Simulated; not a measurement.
Start of a relaxation of an H-capped BAs nanowire along [111], 14 atoms a period besides the caps:

```xyz
32
Lattice="17.5000 0.0000 0.0000 0.0000 17.0000 0.0000 0.0000 0.0000 8.3312" Properties=species:S:1:pos:R:3 pbc="T T T"
B      6.9513     8.5000     2.7771
As     6.9513     8.5000     4.8598
B      7.9331     6.7994     5.5541
As     7.9331     6.7994     7.6369
B      7.9331    10.2006     5.5541
As     7.9331    10.2006     7.6369
B      8.9150     8.5000     0.0000
As     8.9150     8.5000     2.0828
B      9.8968     6.7994     2.7771
As     9.8968     6.7994     4.8598
B      9.8968    10.2006     2.7771
As     9.8968    10.2006     4.8598
B     10.8787     8.5000     5.5541
As    10.8787     8.5000     7.6369
H      6.3951     7.5365     2.3837
H      6.3951     9.4635     2.3837
H      5.5088     8.5000     5.3698
H      7.3769     5.8359     5.1608
H      6.4907     6.7994     8.1469
H      8.6544     5.5502     8.1469
H      7.3769    11.1641     5.1608
H      6.4907    10.2006     8.1469
H      8.6544    11.4498     8.1469
H      9.3406     5.8359     2.3837
H     11.0093     6.7994     2.3837
H     10.6181     5.5502     5.3698
H      9.3406    11.1641     2.3837
H     11.0093    10.2006     2.3837
H     10.6181    11.4498     5.3698
H     11.9912     8.5000     5.1608
H     11.5999     7.2508     8.1469
H     11.5999     9.7492     8.1469
```

Computed with PBE (plane waves to 420 eV, PAW). Mesh 1×1×4. No spin polarisation. One-dimensional cell, images about 11 Å apart. An idealised model, cut from the bulk lattice. Values not marked SOC lack spin–orbit coupling. Fermi–Dirac width 0.02 eV. Atoms and the period are free.

Task: What does it relax into, and how much energy is released?

Result: The free energy falls by 0.695 eV a period.

```xyz
32
Lattice="17.5000 0.0000 0.0000 0.0000 17.0000 0.0000 0.0000 0.0000 8.3346" Properties=species:S:1:pos:R:3 pbc="T T T"
B      6.9215     8.5000     2.7311
As     7.0071     8.5000     4.8012
B      7.9264     6.7878     5.5297
As     7.9678     6.8594     7.5834
B      7.9264    10.2122     5.5297
As     7.9678    10.1406     7.5834
B      8.9150     8.5000     0.0777
As     8.9150     8.5000     2.1427
B      9.9117     6.7736     2.7310
As     9.8690     6.8477     4.8012
B      9.9117    10.2264     2.7310
As     9.8690    10.1523     4.8012
B     10.8921     8.5000     5.5297
As    10.8095     8.5000     7.5834
H      6.3739     7.4745     2.3946
H      6.3739     9.5255     2.3946
H      5.5996     8.5000     5.3902
H      7.3526     5.7939     5.1671
H      6.5863     6.7850     8.2021
H      8.5941     5.6258     8.2021
H      7.3526    11.2061     5.1671
H      6.5863    10.2150     8.2021
H      8.5941    11.3742     8.2021
H      9.2974     5.7866     2.3946
H     11.0736     6.8121     2.3946
H     10.5727     5.6287     5.3901
H      9.2974    11.2134     2.3946
H     11.0736    10.1879     2.3946
H     10.5727    11.3713     5.3901
H     12.0397     8.5000     5.1671
H     11.5646     7.3408     8.2021
H     11.5646     9.6592     8.2021
```
